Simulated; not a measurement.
Ag interstitial in alpha quartz (start: void with 4O nearest, no. 2; 72-site cell, 2×2×2 Γ-centred sampling). These are PBE, PAW (plane waves to 420 eV) values and carry that method's errors. Total energies of the localised charge states, counted from that of charge +1, and their image corrections (point charge with alignment); the host's valence-band maximum lies at 1.990 eV on the cells' energy zero and its gap is 5.68 eV.

| charge | moment (μB) | E − E(first) (eV) | correction (eV) |
|---|---|---|---|
| +1 | not spin-polarised | 0.000 | 0.781 |
| 0 | 1.0 | 7.284 | 0.000 |

### Question
Derive the transition levels above the valence-band maximum and say which of them are thermodynamic.

### Answer
A level is the Fermi energy at which two charges have equal formation energy: ε(q/q′) = [E(q′) + corr(q′) − E(q) − corr(q)] / (q − q′) − E_VBM.
ε(+1/0) = [(7.284 + 0.000) − (0.000 + 0.781)] / 1 − 1.990 = 4.51 eV
Thermodynamic levels at least 0.1 eV inside the gap: (+1/0) at 4.51 eV. They hold to tenths of an eV in this cell. Only the charges listed were compared. The geometries come from one start. Flagged in the runs: a host whose relaxation on this sampling wasn't shown to rest, a strain field that reaches the edge of the cell.
